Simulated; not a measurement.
The reference is KNbO3 in the cubic perovskite structure (space group Pm-3m, No. 221; a = 3.986 Å).

Now apply this change: every K is replaced by Na; the structure is relaxed again.

Levels (PAW): PBEsol (420 eV, no spin-orbit coupling); r2SCAN (500 eV, no spin-orbit coupling); HSE06 (420 eV, no spin-orbit coupling).

At the geometry relaxed with PBEsol, these levels gave the following band gaps, in shuffled order: (a) 1.64 eV, (b) 2.10 eV, (c) 2.98 eV.

Match each gap to its level.

(a) PBEsol; (b) r2SCAN; (c) HSE06.

Single points use the geometry relaxed with PBEsol. The hybrid gap comes from the SCF mesh plus the semilocal run's edge points and a few special points and is an upper bound. No phonon test of stability was made. Many cubic perovskites are stable only at high temperature; tilts and polar distortions were not tested. This is not the structure that KNbO3 has at room temperature and ambient pressure.
